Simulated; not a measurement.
CsPbCl$_{3}$ under load (space group P4/mmm), PBEsol with spin-orbit coupling, rigid bands. Condition of this run: biaxial stress xx = yy = -2 GPa (compression positive) (the target of the relaxation). Band gap 0.85 eV, N_c = 2.07e18 cm⁻³ and N_v = 1.89e18 cm⁻³ at 300 K, conductivity masses along z (a = (5.84, 0.00, 0.00) Å; b = (0.00, 5.84, 0.00) Å; c = (0.00, 0.00, 5.56) Å) of 0.205 mₑ (electrons) and 0.151 mₑ (holes). Take k_BT = 0.02585 eV.

Q: What thermal injection velocity √(2k_BT/πm) limits a ballistic channel along the direction named?

A: 1.19e7 cm/s for electrons and 1.38e7 cm/s for holes, a ratio of √(m_h/m_e) = 0.858, for dilute carriers.

Q: Find the intrinsic carrier density and the intrinsic Fermi level.

A: n_i = √(N_c N_v) exp(−E_g/2k_BT) = 1.98e18 × exp(−16.44) = 1.4e11 cm⁻³. The level lies (k_BT/2) ln(N_v/N_c) = -1 meV from mid-gap (positive towards the conduction band). Each 0.1 eV added to the gap lowers n_i by a factor of 6.9.

Q: A film of it is 3 nm thick, with its normal along the direction named. Estimate the confinement energies in an infinite well.

A: ħ²π²/(2m t²) = 0.376 eV·nm²/(m/mₑ × t²) gives 204 meV for electrons and 277 meV for holes, so the gap would widen to about 1.33 eV. Finite barriers and nonparabolic bands lower this, and with several valleys or bands the heaviest mass along the normal sets the lowest level, not this average.

Rigid bands with the computed gap; masses take one relaxation time for all states. PBEsol with spin-orbit coupling puts the gap of CsPbCl$_{3}$ far too low, so the real intrinsic density is many orders of magnitude smaller. The five-atom cell is the strained cubic perovskite without octahedral tilts, not the tilted phase found at room temperature.
